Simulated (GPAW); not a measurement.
A series of runs on NiSb3 (Im-3, 16 atoms in the cell)

```
NiSb3
1.0
   -4.59273     4.59273     4.59273
    4.59273    -4.59273     4.59273
    4.59273     4.59273    -4.59273
Ni Sb
4 12
Cartesian
  2.29637   2.29637  -2.29637
  2.29637   2.29637   2.29637
  2.29637  -2.29637   2.29637
 -2.29637   2.29637   2.29637
  6.09042   0.00000   1.45801
 -1.49769   4.59273   3.13472
  3.09504   0.00000   1.45801
  1.49769   4.59273   3.13472
  1.45801   6.09042   0.00000
  3.13472  -1.49769   4.59273
  1.45801   3.09504   0.00000
  3.13472   1.49769   4.59273
  0.00000   1.45801   6.09042
  4.59273   3.13472  -1.49769
  0.00000   1.45801   3.09504
  4.59273   3.13472   1.49769
```

Base run A: LDA (Perdew-Wang 92), GPAW PAW datasets LDA (gpaw-data 1.0.1) (GPAW 25.7.0), self-consistent single point.

Its settings: mode = pw; ecut = 850 eV; xc = LDA; kpts = 3 3 3; mesh shift (steps) = 0 0 0; occupations.name = fermi-dirac; occupations.width = 0.1 eV; nbands = -24; symmetry.symmorphic = false; symmetry.tolerance = 0.0005; maxiter = 120.

The starting cell comes from a database of computed structures (which also holds hypothetical and non-ambient phases and stackings), without a prior relaxation at this level. Spin polarisation is off. In the base run, with a pressure of about -4 GPa the cell is away from its equilibrium volume at this level.

ΔF is the free energy per atom less that of run A. A dash stands where there is no value to compare (another energy zero or no entropy term, no result, no spin, no clean gap, or a mesh too coarse for one). 

Run A gave: pressure (GPa) -4.29; largest force (eV/Å) 0.118; iterations 27; ending converged.

Runs:
- B: eigensolver = {name: davidson, niter: 1}
- C: eigensolver = {name: davidson, niter: 3}
- D: eigensolver = {name: davidson, niter: 5}
- E: eigensolver = rmm-diis

### Question
Which runs reach the base run's state, and which is quickest in iterations?

### Answer
Runs B, C, D gave the same state as A (within 1 meV/atom). Runs E gave no result. The fewest iterations to that state were 18 (C); the most were 35 (B). The largest force still differs between these runs (0.094 to 0.119 eV/Å): the default SCF thresholds settle the energy but leave the forces loosely converged, so this spread is no effect of the eigensolver on the state.

| run | ΔF (meV/atom) | pressure (GPa) | largest force (eV/Å) | iterations | ending |
|---|---|---|---|---|---|
| A | 0.00 | -4.29 | 0.118 | 27 | converged |
| B | 0.00 | -4.29 | 0.119 | 35 | converged |
| C | 0.00 | -4.28 | 0.094 | 18 | converged |
| D | 0.00 | -4.29 | 0.111 | 20 | converged |
| E | – | – | – | 120 | not converged |
